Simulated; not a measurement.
# SiC, response to strain

Base system: SiC (space group P6_3mc, No. 186; a = 3.094 Å, c = 10.129 Å). Axes: x lies along a and z along c of the hexagonal cell.

Strains are applied to the cell and any free atomic positions relax; under biaxial strain the out-of-plane vector relaxes too.

The values are results of PBE (PAW; 420 eV plane waves; no spin-orbit coupling), not measurements.

Notes on the quantities. pressure: mean of the normal stresses, compression positive.

| change | pressure | volume per atom | band gap |
|---|---|---|---|
| base | 0.00 GPa | 10.50 Å³ | 2.22 eV |
| biaxial strain +0.75 %, plane normal [001], relaxed out of plane | -2.81 GPa | (withheld) | 2.24 eV |
| biaxial strain +1.50 %, plane normal [001], relaxed out of plane | -5.44 GPa | 10.78 Å³ | 2.18 eV |
| biaxial strain +2.25 %, plane normal [001], relaxed out of plane | -7.90 GPa | (withheld) | 2.09 eV |
| biaxial strain +3.00 %, plane normal [001], relaxed out of plane | -10.19 GPa | 11.08 Å³ | (withheld) |

Task: Some entries are withheld; estimate them.

Result: 
- biaxial strain +0.75 %, plane normal [001], relaxed out of plane, volume per atom: 10.64 Å³
- biaxial strain +2.25 %, plane normal [001], relaxed out of plane, volume per atom: 10.93 Å³
- biaxial strain +3.00 %, plane normal [001], relaxed out of plane, band gap: 1.99 eV

Whether these cells are dynamically stable was not tested.
